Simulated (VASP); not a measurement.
SnO: transverse stress against strain

SnO (litharge, P4/nmm, 18.897 Å³/atom and stress up to 0.08 GPa in the relaxed cell, c along z) under a strain ε along c (axis z), the other axes held. PBE in VASP (plane waves, PAW), 600 eV, 8×8×6 Γ-centred mesh, Gaussian smearing 0.05 eV; ions are relaxed, or left where forces stay under 0.02 eV/Å, within the symmetry of each cell. Against the start cell, which lies near the measured one, the relaxed cell differs by 8.2 % in volume and 4.4 % in c; the values below rest on it. Stress is positive for a compressed cell.

Here s stands for strain and y for stress xx.

| strain (%) | stress xx (GPa) |
|---|---|
| -3.00 | ? |
| -1.50 | 0.11 |
| -1.00 | 0.06 |
| -0.50 | 0.01 |
| 0.00 | -0.04 |
| 0.50 | -0.08 |
| 1.00 | -0.12 |
| 1.50 | -0.16 |

Fit y of the 7 rows that show it with a straight line. Means: s 0, y -0.031. About the means, the sum of products is -0.63000 and the sum of squares of s is 7.0000; the slope is their ratio. Least squares gives y = -0.031 - 0.0900·s. Residuals (row less fit): 0.006, 0.001, -0.004, -0.009, -0.004, 0.001, 0.006; standard error 0.006 (degrees of freedom: 5). The slope gives the elastic constant C13 = 9.0 ± 0.2 GPa (± standard error of the fit, which holds the terms cut off).

**Question.** Predict the withheld y at s = -3.00 from the fit, and compare with the calculation.

**Answer.** y = -0.031 - 0.0900 × (-3.0) = 0.239 GPa. The calculation gives 0.27 GPa, 0.031 GPa above the prediction (7.2 % of the range of y in the table). The row lies outside the fitted rows, so this is an extrapolation. From the scatter of the fitted rows alone, a prediction at this place has a standard error of 0.010 GPa, so the miss is 3.1 times that.

A polynomial of degree 2 through the 12 other runs of the series gives 0.28 there, so most of the miss is curvature that the fit leaves out. For SnO: without a dispersion term in the relaxation, distances and binding between the weakly bound layers, chains or molecules are unreliable, and so is what depends on them. Rows are the converged runs of the series near zero and its far end, less any whose ions stayed unrelaxed beside relaxed ones; series whose fitted rows scatter by over a few per cent of the range, as at a crossing or softening among them, aren't shown in this form. Most that stay on the fit to the last digits aren't either.
